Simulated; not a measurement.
Competing hops of Al-vacancy pair in hcp Ru, neutral cell

Consider Al-vacancy pair (Al on one host Ru site, one Ru site vacant) in hcp Ru, neutral cell. The numbers are results of PBE, PAW (plane waves to 420 eV), not measurements.

Settings: 36 host sites, the relaxed PBE lattice, a 2×2×2 k-point mesh shifted by half a step along c, smearing 0.10 eV, spin-restricted, no image-charge correction. No zero-point or tunnelling terms. Forms of the defect that were not tried may lie lower.

Barriers and site energies: single points on a 4×4×4 k-point mesh shifted by half a step along c at the 2×2×2 geometries. The second site lies 0.19 eV over the lowest on the 2×2×2 mesh but 0.09 eV on the 4×4×4 one. This shift is larger than the gap between the two routes' saddle points, so their order isn't settled.

```tsv
Route	Start site over the lowest site run (eV)	Hop (Å)	Forward barrier (eV)	Backward barrier (eV)	Neighbours at the start	Neighbours at the saddle	Saddle order	Forward, on the band's own sampling (eV)
the Al atom itself jumps into the vacancy (Al-vacancy distance between ideal sites 2.66 Å throughout)	0.00	2.51	0.79	0.79	2 Ru at 2.64, 2 Ru at 2.70, Ru at 2.72, 4 Ru at 2.74, 2 Ru at 2.78 Å	4 Ru at 2.46, 4 Ru at 3.03 Å	not checked, on a symmetry element	0.76
the Al atom itself jumps into the vacancy (Al-vacancy distance between ideal sites 2.72 Å throughout)	0.09	2.66	0.74	0.74	5 Ru at 2.68, Ru at 2.69, Ru at 2.73, Ru at 2.75, 2 Ru at 2.77, Ru at 2.78 Å	Ru at 2.42, 2 Ru at 2.46, Ru at 2.61, 4 Ru at 2.89 Å	not checked, on a symmetry element	0.72
```

Paths come from climbing-image nudged elastic band runs. Of the routes that converged and passed our checks, the lowest saddle point lies 0.79 eV above the lowest of the sites run (the Al atom itself jumps into the vacancy (Al-vacancy distance between ideal sites 2.66 Å throughout)); other sites, such as split forms, and other routes may lie lower. A band can be held on a symmetry element, so unchecked saddle points there may be too high.
